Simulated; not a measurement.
Take LaF$_{3}$ (space group P6_3/mmc, No. 194) as the base.

```cif
data_F6La2
_chemical_formula_sum 'La2 F6'
_space_group_name_H-M_alt 'P 1'
_space_group_IT_number 1
_cell_length_a 4.12925
_cell_length_b 4.12925
_cell_length_c 7.28694
_cell_angle_alpha 90.000
_cell_angle_beta 90.000
_cell_angle_gamma 120.000
loop_
_space_group_symop_operation_xyz
  'x, y, z'
loop_
_atom_site_label
_atom_site_type_symbol
_atom_site_fract_x
_atom_site_fract_y
_atom_site_fract_z
_atom_site_occupancy
La1 La 0.66667 0.33333 0.75000 1
La2 La 0.33333 0.66667 0.25000 1
F1 F 0.33333 0.66667 0.92012 1
F2 F 0.66667 0.33333 0.07988 1
F3 F 0.66667 0.33333 0.42012 1
F4 F 0.33333 0.66667 0.57988 1
F5 F 0.00000 0.00000 0.25000 1
F6 F 0.00000 0.00000 0.75000 1
```

All numbers come from PBEsol/PAW, without spin-orbit coupling.

For the base:

| Item | Value |
|---|---|
| Magnetic state | not spin-polarised |
| Largest site moment | 0.00 μB |
| Volume per atom | 13.45 Å³ |

Perturbation: every F is replaced by O; the structure is relaxed again.

Question: What happens to the magnetic state, largest site moment and volume per atom?

Answer: The magnetic state goes from not spin-polarised to ferromagnetic; the largest site moment goes from zero to 0.62 μB; the volume per atom falls by 0.45 Å³, from 13.45 Å³ to 13.00 Å³.

The magnetic state is the one reached from the starting moments; the real material's order can differ, and small cells can't hold many antiferromagnetic ones. Whether these cells are dynamically stable was not tested. As relaxed here, LaO3 is a hypothetical phase, not in the database extracts checked. On relaxing, LaO3 kept the space group P6_3/mmc, but two thirds of its O atoms joined into O–O pairs 1.38 Å long, so it no longer has the parent's bonding, and the changes aren't those of a plain swap of F for O.
